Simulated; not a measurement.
A self-consistent single point of WC (P1, 2 atoms in the cell) with the unnamed code.

Level of theory: PBE (plane waves, PAW; the unnamed code).

```yaml
crystal:
  lattice:
    - [2.91659, 0.00000, 0.00000]
    - [-1.45829, 2.52584, 0.00000]
    - [0.00000, 0.00000, 2.83944]
  atoms:
    - { symbol: W, position: [0.99433, 0.99532, 0.00464] }
    - { symbol: C, position: [0.67234, 0.33801, 0.49536] }
```

Reference input (self-consistent single point, DFT, PBE, plane waves, default PAW files): kpoints.mp_grid.grid = 10 10 9; hamiltonian.xc = pbe; hamiltonian.pseudopotentials = {kind: paw} (the program's default PAW files); scf.occupations.method = fermi_dirac; scf.occupations.width = 0.1 eV. This run's input differs from it in these lines:

Unnamed-code input:
```diff
@@ -11,3 +11,3 @@
   mp_grid:
-    grid: [10, 10, 9]
+    grid: [14, 14, 13]
 hamiltonian:
```

Log, with long lists cut:

```
SCF iter   1: F=—  HF=-10636.047707 eV  |F-HF|=—  |Δ(HF+E_count)|=         —  Δρ=7.08e-3  dr2=2.43e-3  ethr=1.77e-3  ⟨swp⟩=5.2  Hψ=80826  notcnv=0
all-band conjugate gradients solve this SCF's bands
preconditioner: auto → none
SCF iter   2: F=—  HF=-10636.050204 eV  |F-HF|=—  |Δ(HF+E_count)|=   2.50e-3  Δρ=4.11e-3  dr2=8.59e-4  ethr=1.35e-5  ⟨swp⟩=2.0  Hψ=32114  notcnv=0
SCF iter   3: F=—  HF=-10636.051236 eV  |F-HF|=—  |Δ(HF+E_count)|=   1.03e-3  Δρ=3.83e-4  dr2=2.85e-5  ethr=4.77e-6  ⟨swp⟩=2.2  Hψ=23973  notcnv=0
SCF iter   4: F=—  HF=-10636.051224 eV  |F-HF|=—  |Δ(HF+E_count)|=   1.17e-5  Δρ=1.30e-4  dr2=2.33e-6  ethr=1.58e-7  ⟨swp⟩=2.9  Hψ=28454  notcnv=0
iter 5 did not close the SCF: its close was put off for the readings that it lacked (scf_convergence_deferred on its scf_iter line)
SCF iter   5: F=-10636.051224 eV  HF=-10636.051224 eV  |F-HF|=6.50e-8  |Δ(HF+E_count)|=   2.60e-7  Δρ=2.43e-5  dr2=9.70e-8  ethr=1.30e-8  ⟨swp⟩=2.0  Hψ=26764  notcnv=0
SCF iter   6: F=-10636.051224 eV  HF=-10636.051224 eV  |F-HF|=5.25e-9  |Δ(HF+E_count)|=   3.39e-8  Δρ=6.36e-6  dr2=7.84e-9  ethr=5.39e-10  ⟨swp⟩=2.7  Hψ=63295  notcnv=0
SCF 1 converged in 6 iterations: F = -10636.051224 eV  dr2 = 7.84e-9
Free energy (F): -10636.051224 eV
Internal energy: -10636.041117 eV  (E = F + TS)
E sigma→0 (E₀):  -10636.046171 eV
Entropy (-TS):   -0.010107 eV (-5.053 meV/atom)
Fermi energy:    20.408159 eV
--- Forces (eV/Å), atoms counted from 1 ---
  atom   1  W      0.28798108     0.36432974    -0.36522021
  atom   2  C     -0.28797205    -0.36431577     0.36516290
--- Stress (GPa, compression-positive) ---
        1.506927      -0.785368      -0.183397
       -0.785368       3.414208      -0.241830
       -0.183397      -0.241830       3.510015
  P = ⅓ Tr σ = 2.8104 GPa (28.104 kbar)
  The stress holds the Pulay correction. Without it, at fixed plane waves, as pw.x and ABINIT print it: P = 2.5021 GPa
```

The run converged in 6 iterations. Against the reference run the free energy rises by 1.2 meV/atom, the pressure moves little (2.80 to 2.81 GPa) and the largest force moves little (0.600 to 0.591 eV/Å). The full log also holds: “iter 5 did not close the SCF: its close was put off for the readings that it lacked (scf_convergence_deferred on its scf_iter line)”.

The starting cell comes from a database of computed structures (which also holds hypothetical and non-ambient phases and stackings), without a prior relaxation at this level. Its atoms were displaced at random from the sites of space group no. 187. Spin polarisation is off. The unnamed code's pressure includes its estimate of the finite-basis (Pulay) stress.

Cost on one core of a shared machine: roughly 30 s.
